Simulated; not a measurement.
# Effect of uniaxial strain ε_xx = −1.80 % on WS2

Base system: WS2 (space group P6_3/mmc, No. 194; a = 3.1147 Å, c = 11.7724 Å; layered, stacked along the Cartesian z axis). Axes: x lies along a and z along c of the hexagonal cell.

It is then changed as follows: the cell is compressed by 1.80 % along x with no lateral relaxation; the atoms relax in the strained cell.

All numbers come from an electronic-structure code, PBEsol-D3(BJ), PAW, cutoff 420 eV, scalar-relativistic without spin-orbit coupling. Γ-centred 12×12×3 mesh, Fermi–Dirac width 0.05 eV.

The volume per atom drops by 0.297 Å³ (16.48 Å³ → 16.19 Å³) and the space group changes from P6_3/mmc (No. 194) to Cmcm (No. 63). The shortest interatomic distance drops by 0.0091 Å, from 2.389 Å to 2.379 Å and the energy goes up by 4.8 meV/atom. The band gap shrinks by 0.03 eV, from 0.65 eV to 0.62 eV and the gap character amounts to indirect, Γ → Σ₀–Γ (44 % along). The smallest direct gap increases by 0.12 eV, from 1.92 eV to 2.04 eV and the electron mass goes from 0.39 mₑ along c, 0.46 mₑ across (off the special points) to 0.43 mₑ along x, 0.45 mₑ along y, 0.37 mₑ along z (off the special points). The hole mass changes from 0.96 mₑ along c, 0.46 mₑ across (at Γ) to 0.55 mₑ along x, 0.44 mₑ along y, 0.89 mₑ along z (at Γ) and the valence-band top at Γ (three highest levels, from the VBM) becomes 0.00, -1.26, -1.70 eV (base: 0.00, -1.26, -1.60 eV). The largest internal atomic displacement comes out as 0.011 Å and the stress (xx, yy, zz, yz, xz, xy; compression positive) amounts to (5.37, 1.00, 0.31, 0.00, 0.00, 0.00) GPa.

Final structure:

```yaml
crystal:
  lattice:
    - [3.05868, 0.00000, 0.00000]
    - [-1.52934, 2.69745, 0.00000]
    - [0.00000, 0.00000, 11.77237]
  atoms:
    - { symbol: W, position: [0.66652, 0.33305, 0.25000] }
    - { symbol: W, position: [0.33348, 0.66695, 0.75000] }
    - { symbol: S, position: [0.66561, 0.33122, 0.88439] }
    - { symbol: S, position: [0.33439, 0.66878, 0.38439] }
    - { symbol: S, position: [0.33439, 0.66878, 0.11561] }
    - { symbol: S, position: [0.66561, 0.33122, 0.61561] }
```

Cost of the whole job for the changed cell (relaxation, final SCF and bands): very roughly 90 core-seconds.

With W present, leaving out spin-orbit coupling can change the band edges. Masses are band curvatures over ±0.01 Å⁻¹ around the edge. Whether these cells are dynamically stable was not tested. k-point labels follow each cell's own Brillouin zone.
